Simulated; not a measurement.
Starting structure for a constructed model of the (0001) surface of hcp Ti, (√3x√3)R30° surface alloy, Ge on one Ti site of the top plane (bottom of the slab: a bare face, its two planes held).

```
CELL_PARAMETERS angstrom
      4.40796     2.54493     0.00000
     -4.40796     2.54493     0.00000
      0.00000     0.00000    28.00000
ATOMIC_POSITIONS crystal
  Ti 0.33333 0.00000 0.29377
  Ti 0.66667 0.66667 0.29377
  Ti 0.00000 0.33333 0.29377
  Ti 0.33333 0.33333 0.37683
  Ti 0.66667 0.00000 0.37683
  Ti 0.00000 0.66667 0.37683
  Ti 0.33333 0.00000 0.45990
  Ti 0.66667 0.66667 0.45990
  Ti 0.00000 0.33333 0.45990
  Ti 0.33333 0.33333 0.54296
  Ti 0.66667 0.00000 0.54296
  Ti 0.00000 0.66667 0.54296
  Ti 0.33333 0.00000 0.62602
  Ti 0.66667 0.66667 0.62602
  Ti 0.00000 0.33333 0.62602
  Ge 0.33333 0.33333 0.70623
  Ti 0.66667 0.00000 0.70623
  Ti 0.00000 0.66667 0.70623
```

Computed with PBE (plane waves to 420 eV, PAW).

Set-up: 18 atoms, 11.5 Å thick at the start; mesh 9x9x1; 0.1 eV smearing; dipole correction on; 6 atoms held, the rest relaxed; start symmetry kept, larger cells not searched; no spin, no spin-orbit, no U. Held atoms (counted from 1): 1, 2, 3, 4, 5, 6.

Question: Which atoms move most when this structure relaxes, how far, and what energy is gained?

Answer: the energy falls by 0.093 eV. It is one candidate, not shown to be the stable structure of the face. Moves over a fifth of the largest (Å, atoms counted from 1):

| atom | Δx | Δy | Δz |
|---|---|---|---|
| Ge16 | 0.00 | 0.00 | 0.18 |
| Ti13 | -0.04 | 0.02 | 0.05 |
| Ti14 | 0.00 | -0.04 | 0.05 |
| Ti15 | 0.04 | 0.02 | 0.05 |
| Ti17 | 0.00 | 0.00 | -0.04 |
| Ti18 | 0.00 | 0.00 | -0.04 |

Path of the relaxation:

```tsv
step	E − E_final (eV)	largest force component (eV/Å)
1	0.093	0.621
2	0.015	0.224
3	0.000	0.026
4	0.000	0.003
```
